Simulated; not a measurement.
Base system: BaF2 (space group P6_3/mmc, No. 194; a = 4.358 Å, c = 5.996 Å; a cell from a computed database, its experimental status unchecked).

Modification: the cell is scaled by 1.0292 in all directions; the atoms relax in the strained cell.

Levels (PAW): PBEsol (420 eV, spin-orbit coupling left out); r2SCAN (500 eV, without spin-orbit coupling); HSE06 (420 eV, no SOC).

At the geometry relaxed with PBEsol, these levels gave the following band gaps, in shuffled order: (a) 6.55 eV, (b) 5.75 eV, (c) 7.89 eV.

Match each gap to its level.

(a) r2SCAN; (b) PBEsol; (c) HSE06.

Single points use the geometry relaxed with PBEsol. No phonon test of stability was made.
